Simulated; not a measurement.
Consider the following.

```xyz
2
Lattice="0.0000 2.2949 2.2949 2.2949 0.0000 2.2949 2.2949 2.2949 0.0000" Properties=species:S:1:pos:R:3 pbc="T T T"
S      0.0000     0.0000     0.0000
Be     2.2949     2.2949     2.2949
```

No spin polarisation.

The values are results of PBEsol, spin-orbit coupling left out, not measurements. Settings: 12×12×12 k-points, 0.05 eV Fermi–Dirac smearing.

### Question
Predict the band gap, gap character and electron mass.

### Answer
- Band gap: 0.95 eV
- Gap character: indirect, K–Γ (58 % along) → X
- Electron mass: 1.0 mₑ along k, 0.29 mₑ across (at X)

Masses are band curvatures over ±0.01 Å⁻¹ around the edge. Along k means along the line from Γ to the band edge. No phonon test of stability was made. The cell was made from BeTe by this change: Te → S; the result is a hypothetical rock-salt phase (Fm-3m), not in the database extracts checked.
